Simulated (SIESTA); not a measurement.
A self-consistent single point of black phosphorus with displaced atoms (P1, 4 atoms in the cell) with SIESTA.

Level of theory: SIESTA with LDA PW92, numerical atomic orbitals DZP, PseudoDojo LDA standard norm-conserving potentials (rewritten from UPF to PSML).

```
CELL_PARAMETERS angstrom
      1.65500    -5.24000     0.00000
      1.65500     5.24000     0.00000
      0.00000     0.00000     4.38000
ATOMIC_POSITIONS crystal
  P  0.09899 0.89867 0.91784
  P  0.39616 0.60133 0.41118
  P  0.59473 0.38986 0.58512
  P  0.91013 0.11014 0.08587
```

Reference input (self-consistent single point, DFT, GGA PBE, numerical atomic orbitals DZP, PseudoDojo PBE standard norm-conserving potentials (rewritten from UPF to PSML)): XC.functional = GGA; XC.authors = PBE; potentials = PseudoDojo PBE standard; PAO.BasisSize = DZP; PAO.EnergyShift = 0.01 Ry; MeshCutoff = 350 Ry; kgrid.MonkhorstPack = 5 5 4; OccupationFunction = FD; ElectronicTemperature = 20 meV; MaxSCFIterations = 150; SCF.Mixer.Method = Pulay; SCF.Mixer.Weight = 0.25. This run's input differs from it in these lines:

```diff
@@ -1,2 +1,2 @@
-# files in the folder: P.psml (PseudoDojo PBE standard)
+# files in the folder: P.psml (PseudoDojo LDA standard)
 SystemName  P
@@ -23,4 +23,4 @@
 
-XC.functional                GGA
-XC.authors                   PBE
+XC.functional                LDA
+XC.authors                   PW92
 PAO.BasisSize                DZP
```

The program printed (abridged):

```
        iscf     Eharris(eV)        E_KS(eV)     FreeEng(eV)     dDmax    Ef(eV) dHmax(eV)
   scf:    1     -753.652822     -755.832159     -755.832286  0.796901 -3.408972  0.549145
   scf:    2     -756.025963     -755.949642     -755.949775  0.022680 -3.420554  0.213989
   scf:    3     -755.973789     -755.964880     -755.965009  0.012105 -3.436783  0.066647
   scf:    4     -755.968593     -755.967004     -755.967152  0.005470 -3.447005  0.012979
   scf:    5     -755.967310     -755.967167     -755.967332  0.002092 -3.450035  0.003397
   scf:    6     -755.967169     -755.967168     -755.967338  0.000281 -3.450193  0.001045
   scf:    7     -755.967169     -755.967169     -755.967339  0.000069 -3.450151  0.000465
SCF Convergence by DM+H criterion
max |DM_out - DM_in|         :     0.0000690825
max |H_out - H_in|      (eV) :     0.0004652079
SCF cycle converged after 7 iterations

Using DM_out to compute the final energy and forces

siesta: E_KS(eV) =             -755.9672

siesta: E_KS - E_eggbox =      -755.9672

siesta: Atomic forces (eV/Ang):
     1   -0.184238   -0.324805    0.436824
     2    0.405315   -0.146714    0.910006
     3    0.302117    0.149083   -0.489272
     4   -0.522972    0.322368   -0.857689
   Tot    0.000221   -0.000068   -0.000131
   Max    0.910006
   Res    0.483917    sqrt( Sum f_i^2 / 3N )
   Max    0.910006    constrained

Stress tensor Voigt[x,y,z,yz,xz,xy] (kbar):       -0.55       17.11       -0.23       -3.67       -5.77        5.15
(Free)E + p*V (eV/cell)     -756.2255
   [... lines left out ...]
siesta: FreeEng =      -755.967339
   [... lines left out ...]
siesta:    -0.000341    0.003214   -0.003602
siesta:     0.003214    0.010676   -0.002292
siesta:    -0.003602   -0.002292   -0.000142

siesta: Cell volume =         75.968472 Ang**3

siesta: Pressure (static):
siesta:                Solid            Molecule  Units
siesta:          -0.00003701          0.00002214  Ry/Bohr**3
siesta:          -0.00339791          0.00203248  eV/Ang**3
siesta:          -5.44405852          3.25639911  kBar
```

The run converged in 7 iterations. Against the reference run the pressure goes from 4.32 to -0.54 GPa, the largest force goes from 1.210 to 1.055 eV/Å and the gap on the mesh goes from 0.211 to 0.160 eV. The 5 × 5 × 4 mesh misses the zone-boundary point Z, where black phosphorus has its band edges, so neither figure is the true gap at its level, which can be smaller or closed.

The starting cell has typed, rounded lattice constants, without a prior relaxation at this level. Its atoms were displaced at random from the sites of space group no. 64. Values carry the incompleteness of an atom-centred basis. Forces in this geometry exceed 1 eV/Å.
